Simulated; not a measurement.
**SnS (F-43m, No. 216, 2 atoms in the cell; start mp-10013; another space group than a measured phase of this formula)**

Calculation: HSE06 form with 10 % exact exchange (plane waves, PAW).

Numerical settings: plane-wave cutoff 460 eV, 8×8×8 k mesh, Fermi–Dirac smearing 0.01 eV, scalar-relativistic PAW data made under PBE.

Cell (relaxed with PBEsol):

Space group F-43m (No. 216); a = 6.419 Å, b = 6.419 Å, c = 6.419 Å, α = 90.00°, β = 90.00°, γ = 90.00°

| atom | site | symmetry | x | y | z |
|---|---|---|---|---|---|
| Sn | 4a | -43m | 0.0000 | 0.0000 | 0.0000 |
| S | 4d | -43m | 0.7500 | 0.7500 | 0.7500 |
(The calculation used a cell of 2 atoms; values per cell refer to that cell.)

```json
{
 "band_gap": "0.13 eV (on the SCF k mesh)",
 "smallest_direct_gap_on_the_k_points_sampled": "0.80 eV",
 "direct gap at Γ": "4.71 eV"
}
```

Note: cell and atoms aren't relaxed at this level (pressure 1.7 GPa).

Spin–orbit coupling is not included.

Computed values are for the static lattice.

Computing time: around 4 core-minutes (rough).

A start named mp-… is a Materials Project structure, which need not be a measured phase.
